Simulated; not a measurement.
Consider the energy change on adding C2 to slab B from C (graphite). Reaction: cell B + 2 C (graphite) → cell A. The sign is products less reactants.

Cell A: a stack of composition Co3C2 built on Co (hcp, P6₃/mmc) (0001), with 3 atoms on that crystal's sites, 5 atoms, hexagonal cell of 2.47 Å (5.3 Å²), symmetry P3m1 within 0.02 Å, 6.1 Å thick under 16 Å of vacuum, in-plane vectors held at the crystal's, which may strain the added film; planes from bottom to top: Co × 3 | C2, its two faces unlike (dipole correction applied); against B it holds C2 more, on a cell with one atom a plane; spin state with PBE: parallel moments, net moment 4.8 μB a cell, k-point mesh 21×21×1.
```
CELL_PARAMETERS angstrom
      2.46918     0.00000     0.00000
     -1.23459     2.13838     0.00000
      0.00000     0.00000    22.07684
ATOMIC_POSITIONS crystal
  Co 0.00000 0.00000 0.36394
  Co 0.33333 0.66667 0.45283
  Co 0.00000 0.00000 0.54201
  C  0.00000 0.00000 0.63823
  C  0.66667 0.33333 0.63749
```

Cell B: a sheet of composition Co3 laid out as a (0001) plane of Co (hcp, P6₃/mmc), 3 atoms, hexagonal cell of 2.47 Å (5.3 Å²), symmetry P-6m2 within 0.02 Å, 4.0 Å thick under 16 Å of vacuum, in-plane vectors held at the crystal's; planes from bottom to top: Co × 3; all atoms within 0.5 Å of the crystal's sites, in a cell too small to show a reconstruction; a model cell; spin state with PBE: parallel moments, net moment 5.0 μB a cell, k-point mesh 21×21×1.
```
Co
1.0
    2.46918     0.00000     0.00000
   -1.23459     2.13838     0.00000
    0.00000     0.00000    20.00519
Co
3
Cartesian
  0.00000   0.00000   8.02033
  0.00000   1.42558  10.00259
  0.00000   0.00000  11.98486
```

Reference: C (graphite, P6₃/mmc), 4 atoms in the cell, k-point mesh 18×18×6 on the run's own vectors. Conventional cell: a = 2.4650 Å, b = 2.4650 Å, c = 6.7411 Å, α = 90.00°, β = 90.00°, γ = 120.00°.

Computed with an electronic-structure code (plane waves, PAW), its PAW set soft_1, cutoff 420 eV, 500 eV for r2SCAN. The structures are at rest with PBE+D3(BJ), within the held lattices; other levels are single points on them. Neutral cells; Fermi-Dirac smearing of at most 0.10 eV in the solids, energies taken to zero width. The lattices are those relaxed with PBE+D3(BJ) or held as stated, so at other levels the solids can be strained, which adds to the spread. A dispersion term (D3(BJ), or D4 for r2SCAN) was computed beside these levels and is taken off wherever the name lacks it. Nuclei at rest; no vibrational terms. The structures are the rest points that the relaxations reached, not proven lowest. No search over spin orders was made beyond those shown. Values are for these cell sizes. The state moves with the level: A has a net moment of 5.2 μB with r2SCAN and 4.8 μB with PBE. The state moves with the level: A has a net moment of 5.2 μB with r2SCAN+D4 and 4.8 μB with PBE. Cell A has symmetry P3m1 within 0.02 Å and got no random move, so less symmetric positions, which may lie lower, weren't tried. Cell B has symmetry P-6m2 within 0.02 Å and got no random move, so less symmetric positions, which may lie lower, weren't tried.

Levels: PBE, PBE+D3(BJ), LDA, PBEsol, r2SCAN, r2SCAN+D4.

Do the levels agree on the sign?

too close to call: PBE (0.02), r2SCAN (0.01), r2SCAN+D4 (-0.02); downhill: PBE+D3(BJ) (-0.09), LDA (-0.34), PBEsol (-0.22) (values in eV; within 0.05 eV of zero counts as too close to call). The levels shown span 0.36 eV, from LDA (-0.34) to PBE (0.02).

The program is a code for electronic structure.
